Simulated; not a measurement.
```
CELL_PARAMETERS angstrom
      3.21814     0.00000     0.00000
     -1.60907     2.78699     0.00000
      0.00000     0.00000    20.69057
ATOMIC_POSITIONS crystal
  Al 0.33333 0.66667 0.99765
  N  0.33333 0.66667 0.08980
  Al 0.66667 0.33333 0.11750
  N  0.66667 0.33333 0.20971
  Ga 0.33333 0.66667 0.24115
  N  0.33333 0.66667 0.33681
  Ga 0.66667 0.33333 0.36775
  N  0.66667 0.33333 0.46344
  Ga 0.33333 0.66667 0.49438
  N  0.33333 0.66667 0.59009
  Ga 0.66667 0.33333 0.62102
  N  0.66667 0.33333 0.71673
  Ga 0.33333 0.66667 0.74766
  N  0.33333 0.66667 0.84335
  Ga 0.66667 0.33333 0.87442
  N  0.66667 0.33333 0.97036
```

The numbers are results of PBE (plane waves to 420 eV, PAW), not measurements. No spin–orbit coupling; PBE gaps are too small against experiment. Its k-point mesh 9×9×1, Fermi–Dirac width 0.01 eV.

**Question.** This cell holds two materials in layers. Name them, and give its gap.

**Answer.** A (0001) superlattice of 2 layers of AlN and 6 of GaN (both in the wurtzite type), in-plane lattice that of GaN; the cell holds Al2N8Ga6.
strain of bulk AlN held on this lattice, in plane and along the normal: +2.81 %, then -1.69 %
PBE gap of the superlattice over the mesh and listed points off it: 1.96 eV
